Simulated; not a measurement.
## The (100) surface of alpha cristobalite (a metastable polymorph) in its 1x1 cell (cut with top plane O, bottom plane O), outermost plane spacing 0.57 Å in the ideal cut

Calculation: PBE (plane waves to 420 eV, PAW).

Model: 30-atom slab, O20Si10, 11.8 Å thick at the start, 5x4x1 mesh, Fermi-Dirac 0.025 eV, dipole correction, all atoms relaxed; start symmetry kept, larger cells not searched; no spin, no spin-orbit, no U.

```
Item                                                                                          Value
-------------------------------------------------------------------  ------------------------------
surface energy (mean of both faces)                                                       1.90 J/m²
surface energy before relaxation                                                          2.59 J/m²
ionisation potential (bulk valence edge below the top vacuum level)                         9.07 eV
electron affinity (the ionisation potential less the bulk band gap)                         3.56 eV
energy released by relaxation                                                               3.10 eV
cost                                                                 around 27 core-minutes (rough)
```
